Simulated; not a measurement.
# A computed series for VSi2: response to strain

Start from VSi2 (space group P6_422, No. 181; a = 4.567 Å, c = 6.366 Å). Axes: x lies along a and z along c of the hexagonal cell.

Strains are applied to the cell and any free atomic positions relax; under biaxial strain the out-of-plane vector relaxes too; under stress the whole cell relaxes.

Calculations: unnamed code, PBE, PAW, cutoff 420 eV, without spin-orbit coupling, earlier PAW set.

Notes on the quantities. energy relative to the base: free energy F; pressure: mean of the normal stresses, compression positive.

```csv
variant,energy relative to the base,pressure,volume per atom
base,0 meV/atom,0.0 GPa,12.78 Å³
"biaxial strain −2.97 %, plane normal [001], relaxed out of plane",–,9.1 GPa,12.17 Å³
"biaxial strain +0.93 %, plane normal [001], relaxed out of plane",–,-2.3 GPa,12.97 Å³
isotropic strain −0.95 %,+5.9 meV/atom,5.3 GPa,12.41 Å³
uniaxial strain ε_xx = −1.14 %,+2.0 meV/atom,2.0 GPa,12.63 Å³
uniaxial strain ε_yy = −1.85 %,+5.3 meV/atom,3.3 GPa,12.54 Å³
uniaxial strain ε_zz = −1.03 %,?,?,12.64 Å³
"uniaxial stress, 8 GPa compression along x",+6.7 meV/atom,–,12.58 Å³
tensor shear ε_xz = +3.99 %,+34 meV/atom,0.6 GPa,12.75 Å³
```

Question: Complete the table.

Answer: 
- uniaxial strain ε_zz = −1.03 %, energy relative to the base: +1.9 meV/atom
- uniaxial strain ε_zz = −1.03 %, pressure: 2.1 GPa

Without a gap, meshes like the base's 12×12×8 leave anisotropic stresses uncertain by several tenths of a GPa, and small strain energies with them. Stability under load was not tested beyond the relaxation. Starting moments died away, wholly or in part, for the base; another magnetic solution may exist. The final runs are not spin-polarised. An odd electron count without spin: VSi2.
